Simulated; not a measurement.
The parent structure is HgSe in the zinc blende structure (space group F-43m, No. 216; a = 6.063 Å). Axes: x, y, z lie along the cube axes.

Structures relaxed with Kohn–Sham DFT with the LDA functional, run with PAW and 420 eV plane waves, spin-orbit coupling left out.

Base:

Simulated powder pattern, Cu Kα1, λ = 1.54056 Å (kinematic, ideal powder, no thermal factors, no anomalous dispersion; the 10 strongest lines at most, above 2 %, up to 2θ = 90°):

| 2θ (°) | I/Imax (%) | hkl |
|---|---|---|
| 25.42 | 100 | (111) |
| 29.44 | 16 | (200) |
| 42.12 | 67 | (220) |
| 49.84 | 50 | (311) |
| 52.22 | 4.7 | (222) |
| 61.09 | 11 | (400) |
| 67.25 | 20 | (331) |
| 69.25 | 6.3 | (420) |
| 76.98 | 24 | (422) |
| 82.62 | 16 | (511) |

After one change:

Simulated powder pattern, Cu Kα1, λ = 1.54056 Å (kinematic, ideal powder, no thermal factors, no anomalous dispersion; the 10 strongest lines at most, above 2 %, up to 2θ = 90°):

| 2θ (°) | I/Imax (%) |
|---|---|
| 25.38 | 100 |
| 29.00 | 11 |
| 41.47 | 23 |
| 42.33 | 44 |
| 49.25 | 34 |
| 50.75 | 16 |
| 60.09 | 7.9 |
| 67.54 | 13 |
| 76.24 | 16 |
| 81.29 | 8.2 |

**Question.** Which change produced these results?
(A) biaxial strain −2.00 %, plane normal [001], relaxed out of plane
(B) biaxial strain −2.50 %, plane normal [001], relaxed out of plane
(C) biaxial strain +1.50 %, plane normal [001], relaxed out of plane
(D) biaxial strain −1.50 %, plane normal [001], relaxed out of plane

**Answer.** C, biaxial strain +1.50 %, plane normal [001], relaxed out of plane. Its volume per atom is 28.03 Å³ against 27.86 Å³, and its space group is I-4m2 (No. 119).

Stability against distortions was not tested. All final runs are without spin polarisation.
